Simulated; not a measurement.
Band offset of MgSe/LiBr (001) on MgSe by the potential line-up, from a (001) superlattice of 6 layers of MgSe and 6 of LiBr (both in the rock salt type), in-plane lattice that of MgSe; the cell holds Mg6Se6Li6Br6. Offsets are the edge of LiBr less that of MgSe.

Methods: PBE (plane waves to 420 eV, PAW); HSE06 (plane waves to 420 eV, PAW). Geometries and values that name no level are of the first. Scalar-relativistic, without spin–orbit coupling; PBE gaps are too small against experiment. Its k-point mesh 6×6×1, Fermi–Dirac width 0.01 eV. HSE06 ran on meshes of its own (5×5×4); its edges and gaps are taken over the mesh and over extra points off it, mostly where PBE has its edges.

```tsv
quantity (eV)	MgSe	LiBr
valence edge over the bulk's mean potential (HSE06)	2.029	-0.115
conduction edge over the same (HSE06)	4.648	6.019
```

In the superlattice the mean electrostatic potential energy in LiBr lies +0.304 eV against that in MgSe (PBE).

Task: Work out the offsets and the type of alignment.

Result: Valence: -0.115 − (2.029) + (+0.304) = -1.84 eV. Conduction: 6.019 − (4.648) + (+0.304) = +1.67 eV. The junction is type I (straddling).
